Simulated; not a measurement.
Ti on the Si site in beta Si3N4: one set of geometries, relaxed with PBE, evaluated (PAW, plane waves to 420 eV, 500 eV under r2SCAN) with PBE, r2SCAN.

Cell and caveats: 84-site cell; 2×2×2 shifted k-points; start: the Si(2,4-fold) site; charged states image-corrected; no Hubbard U; not converged in cell size; flagged in the runs: a doubtful potential alignment, a host whose relaxation on this sampling wasn't shown to rest, a strain field that reaches the edge of the cell.

```tsv
quantity	PBE	r2SCAN
host gap (eV)	4.25	4.90
ε(0/−1) above the VBM (eV)	3.07	3.23
neutral formation energy against silicon, hcp Ti (eV)	0.16	-0.07
largest moment on one atom at charge −1 (μB)	0.52	0.57
```

PBE narrows the gap by 0.65 eV against r2SCAN, the highest level run, and puts the (0/−1) level about 0.2 eV closer to the valence-band maximum.

The program is a quantum-chemistry and plane-wave code.
